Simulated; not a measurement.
Base system: PtSe₂ in the CdI2 type structure (space group P-3m1, No. 164; a = 3.7352 Å, c = 5.2073 Å; layered, stacked along the Cartesian z axis; relaxed with 0.1 eV smearing). Axes: x lies along a and z along c of the hexagonal cell.

Structures relaxed with the program, r2SCAN+rVV10, PAW, cutoff 500 eV, spin-orbit coupling left out.

Base:

Simulated powder pattern, Mo Kα, λ = 0.71073 Å (kinematic, ideal powder, no thermal factors, no anomalous dispersion; the 10 strongest lines at most, above 2 %, up to 2θ = 40°):

```
2θ (°)  I/Imax (%)    hkl
------  ----------  -----
7.83            50  (001)
14.86          100  (101)
20.18           60  (102)
21.94           39  (110)
23.33           21  (111)
26.60           21  (021)
26.87           20  (013)
29.98           19  (022)
34.74           18  (211)
37.46           19  (212)
```

Modification: tensile biaxial strain of 2.21 % in the plane normal to [001], as in epitaxy on a mismatched substrate; the out-of-plane cell vector and the atoms relax.

How do the reflections move or split?


Simulated powder pattern, Mo Kα, λ = 0.71073 Å (kinematic, ideal powder, no thermal factors, no anomalous dispersion; the 10 strongest lines at most, above 2 %, up to 2θ = 40°):

```
2θ (°)  I/Imax (%)    hkl
------  ----------  -----
8.20            43  (001)
12.34           18  (100)
14.83          100  (101)
20.61           56  (012)
21.46           41  (110)
23.01           21  (111)
26.19           22  (021)
29.92           19  (202)
34.10           19  (211)
37.12           19  (122)
```

The indices refer to the base's conventional cell; one index is shown for lines that coincide.

Whether these cells are dynamically stable was not tested. All final runs are without spin polarisation.
